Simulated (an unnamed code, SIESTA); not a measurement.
A SIESTA input for a self-consistent single point of BaS₃ (P-42_1m, 8 atoms in the cell) (DFT, GGA PBEsol, numerical atomic orbitals DZP, PseudoDojo PBEsol standard norm-conserving potentials (rewritten from UPF to PSML)):

```
# files in the folder: Ba.psml S.psml (PseudoDojo PBEsol standard)
SystemName  BaS3
SystemLabel bas3

NumberOfAtoms                8
NumberOfSpecies              2
%block ChemicalSpeciesLabel
  1 56 Ba
  2 16 S
%endblock ChemicalSpeciesLabel
LatticeConstant              1.0 Ang
%block LatticeVectors
     6.954630000    0.000000000    0.000000000
     0.000000000    6.954630000    0.000000000
     0.000000000    0.000000000    4.217629000
%endblock LatticeVectors
AtomicCoordinatesFormat      Bohr
%block AtomicCoordinatesAndAtomicSpecies
     6.571172999    6.571172999    0.000000000  1
     0.000000000    0.000000000    0.000000000  1
     8.908933505   10.804585492    3.787342091  2
    10.804585492    4.233412493    4.182821614  2
     4.233412493    2.337760506    3.787342091  2
     2.337760506    8.908933505    4.182821614  2
     6.571172999    0.000000000    1.685769325  2
     0.000000000    6.571172999    6.284394380  2
%endblock AtomicCoordinatesAndAtomicSpecies

XC.functional                GGA
XC.authors                   PBEsol
PAO.BasisSize                DZP
PAO.EnergyShift              0.01 Ry
MeshCutoff                   400 Ry
%block kgrid.MonkhorstPack
    3   0   0  0.0
    0   3   0  0.0
    0   0   5  0.0
%endblock kgrid.MonkhorstPack
OccupationFunction           FD
ElectronicTemperature        10 K

MaxSCFIterations             150
SCF.Mixer.Method             Pulay
SCF.Mixer.Weight             0.2
SCF.Mixer.History            8
SCF.DM.Tolerance             1.0E-05
Diag.ParallelOverK           true
WriteForces                  true
```

Problem. Translate this input to the unnamed code.

Solution. This is the input that was run; spellings and numerical settings could be chosen otherwise.

Unnamed-code input:
```yaml
crystal:
  lattice:
    - [6.954630, 0.000000, 0.000000]
    - [0.000000, 6.954630, 0.000000]
    - [0.000000, 0.000000, 4.217629]
  atoms:
    - { symbol: Ba, position_ang: [3.477315, 3.477315, 0.000000] }
    - { symbol: Ba, position_ang: [0.000000, 0.000000, 0.000000] }
    - { symbol: S, position_ang: [4.714405, 5.717540, 2.004175] }
    - { symbol: S, position_ang: [5.717540, 2.240225, 2.213454] }
    - { symbol: S, position_ang: [2.240225, 1.237090, 2.004175] }
    - { symbol: S, position_ang: [1.237090, 4.714405, 2.213454] }
    - { symbol: S, position_ang: [3.477315, 0.000000, 0.892071] }
    - { symbol: S, position_ang: [0.000000, 3.477315, 3.325558] }
basis:
  ecutwfc: 420.0
kpoints:
  mp_grid: { grid: [3, 3, 5] }
hamiltonian:
  xc: pbesol
  pseudopotentials: { paw: { folder: ./paw }, kind: paw }
scf:
  occupations: { method: fixed }
output:
  forces: true
  eigenvalues: true
  stress: true
```

Basis settings and potentials, where a program has them, do not carry over. This input uses DFT, PBEsol, plane waves, PAW files made with PBE.

The starting cell comes from a database of computed structures (which also holds hypothetical and non-ambient phases and stackings), without a prior relaxation at this level. Its lattice was rescaled by a random factor within 2.5 % of one. For this run, on top of that: lattice scaled by 0.98.
